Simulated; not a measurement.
## 4 layers of HfO2-1T, started at parallel, shifted by (1/3,2/3) (facing atoms over hollows or bridges)

The 1T sheets are a hypothetical layered form of HfO2, whose ordinary bulk phase is monoclinic and not layered. The atoms were relaxed in a fixed cell. The numbers are results of PBE+D3(BJ) (plane waves to 420 eV, PAW), not measurements. Scalar-relativistic, without spin–orbit coupling; PBE gaps are too small against experiment. Its k-point mesh 12×12×1, Fermi–Dirac width 0.01 eV. A dipole correction is on.

```
Quantity                                                                                                                                          Value
---------------------------------------------------------------------  --------------------------------------------------------------------------------
gap between facing atomic planes                                                                                                     2.25, 2.22, 2.25 Å
step of the vacuum level across the stack (top less bottom)                                                                                     0.00 eV
bonding between the layers                                                    no Hf–O bonds form across the gaps; each sheet stays a whole O–Hf–O layer
PBE gap over the mesh and listed points off it                                                            4.25 eV, indirect (lowest direct gap 4.58 eV)
valence and conduction edges under the vacuum level of the lower face                                                                  7.69 and 3.44 eV
```

```xyz
12
Lattice="3.2421 0.0000 0.0000 -1.6211 2.8077 0.0000 0.0000 0.0000 36.9200" Properties=species:S:1:pos:R:3 pbc="T T T"
O      1.6211     0.9359    11.2522
Hf     0.0000     0.0000    12.2271
O      0.0000     1.8718    13.1835
O      0.0000     0.0000    15.4328
Hf     0.0000     1.8718    16.3911
O      1.6211     0.9359    17.3489
O      0.0000     1.8718    19.5711
Hf     1.6211     0.9359    20.5289
O     -1.6211     2.8077    21.4872
O      1.6211     0.9359    23.7365
Hf     0.0000     0.0000    24.6929
O      0.0000     1.8718    25.6678
```
